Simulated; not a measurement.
**PtSe2: response to strain**

Base system: PtSe2 in the CdI2 type structure (space group P-3m1, No. 164; a = 3.739 Å, c = 4.635 Å; layered; relaxed with 0.1 eV smearing). Axes: x lies along a and z along c of the hexagonal cell.

Strains are applied to the cell and any free atomic positions relax; under biaxial strain the out-of-plane vector relaxes too.

All numbers come from PBEsol-D3(BJ) (plane waves to 420 eV, PAW, spin-orbit coupling left out).

Notes on the quantities. pressure: mean of the normal stresses, compression positive.

| change | volume per atom | pressure |
|---|---|---|
| base | 18.70 Å³ | 0.0 GPa |
| biaxial strain −3.00 %, plane normal [001], relaxed out of plane | 18.32 Å³ | 4.4 GPa |
| biaxial strain −2.50 %, plane normal [001], relaxed out of plane | 18.38 Å³ | 3.7 GPa |
| biaxial strain −1.50 %, plane normal [001], relaxed out of plane | ? | ? |
| biaxial strain −1.00 %, plane normal [001], relaxed out of plane | 18.57 Å³ | 1.5 GPa |
| biaxial strain −0.50 %, plane normal [001], relaxed out of plane | 18.63 Å³ | 0.7 GPa |
| biaxial strain +0.50 %, plane normal [001], relaxed out of plane | 18.77 Å³ | -0.7 GPa |
| biaxial strain +1.00 %, plane normal [001], relaxed out of plane | 18.84 Å³ | -1.4 GPa |
| biaxial strain +2.00 %, plane normal [001], relaxed out of plane | 18.98 Å³ | -2.8 GPa |
| biaxial strain +2.50 %, plane normal [001], relaxed out of plane | 19.05 Å³ | -3.4 GPa |

Task: Complete the table.

Result: 
- biaxial strain −1.50 %, plane normal [001], relaxed out of plane, volume per atom: 18.50 Å³
- biaxial strain −1.50 %, plane normal [001], relaxed out of plane, pressure: 2.2 GPa

Stability against distortions was not tested. The final runs are not spin-polarised.

The program is a code for electronic structure.
